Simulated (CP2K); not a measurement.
# Converging the cutoff of the density grid: BN (R3m, 2 atoms in the cell)

```yaml
crystal:
  lattice:
    - [2.54341, 0.00000, 0.00000]
    - [1.27171, 2.20266, 0.00000]
    - [1.27171, 0.73422, 2.07668]
  atoms:
    - { symbol: B, position: [0.00803, 0.00803, 0.00803] }
    - { symbol: N, position: [0.25000, 0.25000, 0.25000] }
```

Method: PBE, GPW, DZVP-MOLOPT-SR-GTH basis, GTH-PBE potentials (GTH_POTENTIALS) (CP2K 2026.2).

Base settings: CUTOFF = 400 Ry; REL_CUTOFF = 60 Ry; SMEAR/METHOD = FERMI_DIRAC; ELECTRONIC_TEMPERATURE = 232.09 K; KPOINTS/SCHEME = MONKHORST-PACK 4 4 4; GAMMA_CENTERED = T; XC_FUNCTIONAL = PBE; B/BASIS_SET = DZVP-MOLOPT-SR-GTH-q3; B/POTENTIAL = GTH-PBE-q3; N/BASIS_SET = DZVP-MOLOPT-SR-GTH-q5.

The second cell is the first with its lattice scaled by 0.98.

The mesh stays at the base's, so the ladder's end is converged at best in this setting alone.

Only quantities that move along the ladder and can be compared are tabulated.

The starting cell has typed, rounded lattice constants, without a prior relaxation at this level. Its lattice was rescaled by up to half a per cent. One atom was moved a little off its site on purpose. Values carry the incompleteness of an atom-centred basis. In the base run, with a pressure of about 12 GPa the cell is away from its equilibrium volume at this level. In the base run, forces exceed 1 eV/Å. A gap is left out here, as mesh or smearing make it unsure.

```tsv
CUTOFF	free energy less the last step's (meV/atom)	energy of the compressed cell less the first (meV/atom)	pressure (GPa)	largest difference of a force vector from the last step's (eV/Å)
140 Ry	-2.38	56.20	11.67	0.013
160 Ry	-2.38	52.92	11.67	0.013
180 Ry	-2.41	53.35	11.87	0.000
200 Ry	-2.41	53.35	11.87	0.000
220 Ry	-2.41	53.35	11.87	0.000
240 Ry	-2.41	53.35	11.87	0.000
280 Ry	0.02	53.14	11.78	0.006
320 Ry	-0.08	53.16	11.79	0.001
360 Ry	0.19	53.12	11.77	0.000
400 Ry	-0.10	53.41	11.80	0.000
440 Ry	-0.01	53.09	11.79	0.000
480 Ry	-0.01	53.16	11.79	0.000
540 Ry	-0.01	53.16	11.79	0.000
600 Ry	-0.02	53.16	11.79	0.000
700 Ry	0.02	53.12	11.79	0.000
800 Ry	0.02	53.16	11.79	0.000
960 Ry	0.00	53.16	11.79	0.000
```

Coarsest CUTOFF that holds the pressure within 0.05 GPa of the last step, with all finer ones: 280 Ry; the step before is off by 0.08 GPa.

Coarsest CUTOFF that holds the forces within 0.01 eV/Å of the last step, with all finer ones: 180 Ry; the step before is off by 0.013 eV/Å.

Coarsest CUTOFF that holds the energy of the compressed cell less the first within 1 meV/atom of the last step, with all finer ones: 160 Ry; the step before is off by 3.0 meV/atom.

The energy difference between the two cells stays within 1 meV/atom of the last step's from 160 Ry on, the total only from 280 Ry on: much of the error is common to both cells and cancels.

Two neighbours can agree and both be off: 140 Ry and 160 Ry differ by 0.00 meV/atom in the free energy, yet lie about 2.4 meV/atom from the last step.
